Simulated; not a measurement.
Data:

End structure of N on the 1x1 (110) surface of 3C silicon carbide (cut with top plane C + Si), one in a 2x2 cell, started at the site 'over Si at depth 1.5 Å':

```
CELL_PARAMETERS angstrom
      6.19426     0.00000     0.00000
      0.00000     8.76000     0.00000
      0.00000     0.00000    27.00000
ATOMIC_POSITIONS crystal
  C  0.00000 0.36841 0.35704
  C  0.00000 0.86841 0.35704
  C  0.50000 0.36841 0.35704
  C  0.50000 0.86841 0.35704
  Si 0.25000 0.27125 0.36602
  Si 0.25000 0.77125 0.36602
  Si 0.75000 0.27125 0.36602
  Si 0.75000 0.77125 0.36602
  C  0.25000 0.11854 0.41341
  C  0.25000 0.61854 0.41341
  C  0.75000 0.11854 0.41341
  C  0.75000 0.61854 0.41341
  Si 0.00000 0.99658 0.41191
  Si 0.00000 0.49658 0.41191
  Si 0.50000 0.99658 0.41191
  Si 0.50000 0.49658 0.41191
  C  0.00000 0.37268 0.47117
  C  0.00000 0.87268 0.47117
  C  0.50000 0.37268 0.47117
  C  0.50000 0.87268 0.47117
  Si 0.25000 0.24764 0.47189
  Si 0.25000 0.74764 0.47189
  Si 0.75000 0.24764 0.47189
  Si 0.75000 0.74764 0.47189
  C  0.25000 0.11398 0.52726
  C  0.25000 0.62695 0.52967
  C  0.75000 0.11831 0.52833
  C  0.75000 0.62706 0.53055
  Si 0.99732 0.99286 0.52887
  Si 0.99997 0.50094 0.52802
  Si 0.50268 0.99286 0.52887
  Si 0.50003 0.50094 0.52802
  C  0.99914 0.36704 0.58162
  C  0.00201 0.87370 0.59150
  C  0.50086 0.36704 0.58162
  C  0.49799 0.87370 0.59150
  Si 0.25000 0.25082 0.57982
  Si 0.25000 0.74485 0.59178
  Si 0.75000 0.24975 0.58460
  Si 0.75000 0.73787 0.59340
  C  0.25000 0.16170 0.64630
  C  0.25000 0.61287 0.64297
  C  0.75000 0.13696 0.64419
  C  0.75000 0.56790 0.64328
  Si 0.99899 0.03890 0.63658
  Si 0.03553 0.47352 0.64182
  Si 0.50101 0.03890 0.63658
  Si 0.46447 0.47352 0.64182
  N  0.25000 0.31795 0.66551
```

Set-up: 49 atoms, 7.7 Å thick at the start under the adsorbate (thin: gaps and levels are the slab's own); mesh 3x3x1; 0.01 eV smearing; dipole correction on; single point; on the structure that PBE left under its start's symmetry; spin-polarised, ending with about 1.0 μB a cell; orders that need a larger cell were not tried, no spin-orbit, no U, no dispersion correction. The program's check for a lower electronic state was not made. At the end it is bonded to C + 2 Si. In PBE this state lies 0.08 eV over the lowest of the starts that converged ('top C').

A negative adsorption energy means that the adsorbate is more stable on the surface than in its reference.

Give the change of the step from the bottom to the top vacuum level, against the clean slab at the level r2SCAN, at the PBE geometry and the start's symmetry.

-0.19 eV

What is the computed adsorption energy against ½ N2(g) at the same level (r2SCAN, at the PBE geometry and the start's symmetry)?

0.86 eV
